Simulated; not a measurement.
Starting geometry of a relaxation of a model of amorphous Zr$_{20}$O$_{41}$Be, as a machine-learned potential (CHGNet) left it. It is a model cell: composition and starting density were chosen by hand, and all elements were melted together.

```
BeZr20O41
1.0
    9.24004     0.00000     0.00000
    0.00000     9.24004     0.00000
    0.00000     0.00000     9.24004
Zr O Be
20 41 1
Direct
  0.25329   0.15942   0.71515
  0.44162   0.44194   0.75116
  0.80673   0.63868   0.84646
  0.13428   0.37901   0.99033
  0.80667   0.22856   0.19544
  0.45994   0.20202   0.06971
  0.64358   0.71690   0.45890
  0.81839   0.96178   0.69385
  0.54817   0.56914   0.07294
  0.13328   0.00859   0.07472
  0.45341   0.99853   0.46201
  0.74427   0.88140   0.12270
  0.92493   0.55774   0.26876
  0.04687   0.87753   0.44078
  0.10934   0.59417   0.66902
  0.87657   0.29247   0.56238
  0.38341   0.83246   0.88571
  0.20462   0.25548   0.38029
  0.29540   0.66370   0.29406
  0.53972   0.38169   0.39812
  0.11956   0.57979   0.14085
  0.71378   0.23224   0.40696
  0.19444   0.22055   0.15269
  0.31022   0.44368   0.35547
  0.79852   0.17504   0.72873
  0.22488   0.04531   0.48188
  0.84569   0.86326   0.90103
  0.98074   0.33281   0.34019
  0.36936   0.70032   0.09007
  0.59173   0.77725   0.95879
  0.03390   0.80571   0.65312
  0.32415   0.64574   0.76368
  0.37107   0.96850   0.71070
  0.78346   0.63952   0.09805
  0.66131   0.09328   0.07600
  0.43490   0.22859   0.84314
  0.62707   0.49798   0.86919
  0.60085   0.88846   0.29319
  0.15948   0.82921   0.95098
  0.37189   0.41988   0.02627
  0.11595   0.15568   0.89468
  0.36053   0.00695   0.03348
  0.09935   0.27081   0.57938
  0.92598   0.04167   0.51158
  0.39892   0.78484   0.45449
  0.86100   0.77693   0.33583
  0.09544   0.63319   0.43401
  0.74310   0.72937   0.66117
  0.40368   0.27168   0.56972
  0.76216   0.51243   0.41042
  0.03027   0.58955   0.88950
  0.17052   0.86652   0.25417
  0.92110   0.03124   0.16558
  0.42923   0.17340   0.30784
  0.63350   0.94998   0.57073
  0.21313   0.40092   0.77965
  0.92091   0.36833   0.07030
  0.53822   0.52638   0.57095
  0.52675   0.59408   0.29557
  0.61554   0.35834   0.16578
  0.91166   0.48636   0.67681
  0.11099   0.68103   0.00317
```

Calculation: PBE, scalar-relativistic without spin-orbit coupling (plane waves to 420 eV, PAW). Sampling: the zone centre alone; Fermi-Dirac width 0.02 eV; no spin polarisation. The cell may change its shape at fixed volume.

Cut-offs for bonds: Zr-Zr 3.41 Å, Zr-O 2.58 Å, Zr-Be 2.76 Å, O-O 1.58 Å, O-Be 1.94 Å, Be-Be 2.11 Å. Two cations that share two anions don't count as bonded, nor two that share one unless they lie closer than Zr-Zr 3.32 Å, Zr-Be 2.69 Å, Be-Be 2.05 Å.

**Question.** What does the relaxation do?

**Answer.** The energy falls by 14 meV/atom in 23 steps, and the largest force component goes from 0.55 to 0.028 eV/Å. The run converged. Stress components of up to 1.2 GPa stay. Mean coordination at one set of cut-offs (metal atoms count anions alone where O, N, F or Cl are present): Zr 6.60 to 6.40, O 3.29 to 3.22, Be 3.00 to 4.00.

**Question.** How do the atoms move (Å, apart from the cell's own change and a common shift)?

**Answer.** 
```csv
atom,dx,dy,dz
O49,0.08,-0.45,-0.36
O26,-0.03,-0.16,-0.45
O30,-0.19,0.19,0.35
O57,-0.13,-0.20,-0.37
O29,-0.34,-0.20,-0.07
Be62,0.35,-0.05,0.19
O61,0.33,-0.21,-0.05
Zr3,0.16,0.09,0.33
O37,0.06,0.25,0.27
Zr2,0.12,0.27,0.22
Zr4,-0.18,-0.16,-0.21
O21,-0.23,0.02,0.22
Zr13,-0.02,0.17,0.26
O56,0.18,0.08,-0.23
Zr1,0.22,0.19,-0.02
O36,0.21,0.17,-0.10
O48,0.06,-0.21,0.18
O32,0.15,0.18,0.16
O50,-0.01,-0.16,0.22
O43,0.14,-0.17,-0.16
O25,0.10,-0.18,-0.16
Zr12,-0.16,0.04,0.19
O46,-0.18,-0.01,0.16
O54,-0.02,0.03,-0.24
Zr7,-0.10,-0.05,0.21
O23,-0.23,0.00,-0.06
O51,0.22,0.01,0.07
O55,-0.03,-0.21,-0.02
Zr8,0.06,-0.14,-0.12
Zr17,-0.12,0.13,0.08
O38,-0.12,0.15,0.03
O34,0.01,0.08,0.18
O58,-0.11,-0.16,0.03
O52,-0.08,-0.12,-0.12
O33,-0.13,0.10,0.06
O41,0.05,0.09,-0.12
Zr9,-0.11,0.03,0.11
Zr18,0.02,-0.04,-0.15
Zr14,-0.04,0.10,-0.10
Zr16,0.10,-0.07,-0.08
Zr11,0.01,0.04,-0.14
O44,-0.03,0.02,-0.14
O47,0.07,0.07,0.10
O39,-0.09,0.11,-0.01
O42,-0.07,0.11,-0.01
O28,-0.06,0.06,-0.11
O59,0.04,0.13,0.01
O31,-0.07,0.05,-0.10
O60,0.05,0.10,0.07
O53,-0.01,-0.05,0.11
O35,0.02,0.11,0.04
O40,0.02,-0.03,-0.11
Zr10,-0.09,-0.01,-0.05
O22,-0.03,-0.09,-0.01
Zr20,0.07,-0.06,0.00
Zr19,-0.04,0.01,0.07
O24,0.05,-0.02,-0.06
Zr6,0.04,0.04,-0.05
O45,0.01,-0.05,0.04
Zr15,0.04,0.04,0.03
Zr5,0.05,0.03,0.00
O27,-0.02,-0.02,-0.02
```
